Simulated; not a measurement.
**NaCoO2 (space group P6_3/mmc, No. 194; non-magnetic; a cell from a computed database, its experimental status unchecked)**

NaCoO2 is modelled in the hexagonal space group P6₃/mmc (No. 194), Pearson symbol hP8. Cell: a = b = 2.8772 Å, c = 10.4114 Å, α = β = 90.00°, γ = 120.00°. Na on 2d is surrounded by 6 O at 2.322 Å (trigonal prismatic). Co on 2a sees 6 O at 1.929 Å (octahedral). O on 4f is coordinated by 3 Co at 1.929 Å and 3 Na at 2.322 Å (octahedral). (Neighbours: up to the widest gap in distance over summed covalent radii, below 1.35, at either atom; cation-cation and far metal-metal contacts left out.)

Level of theory: DFT with PBEsol+U (U_eff on d states: Co 3.32 eV), PAW potentials and a 420 eV plane-wave cutoff, no spin-orbit coupling. Γ-centred 13×13×4 mesh, Fermi–Dirac width 0.05 eV.

The volume per atom is 9.33 Å³ and the density is 5.07 g/cm³. The band gap is 2.03 eV, indirect, k = (0, 0.154, 0) in the run's primitive reciprocal basis → Γ–M (55 % along) and the total energy comes out as -1922.280 eV/atom (σ→0; compares only within this code and set-up).

No phonon test of stability was made. Seeded moments were not kept for the base. The final runs are not spin-polarised. The U values are a database's picks, fitted on other projectors than the ortho-atomic ones used here.
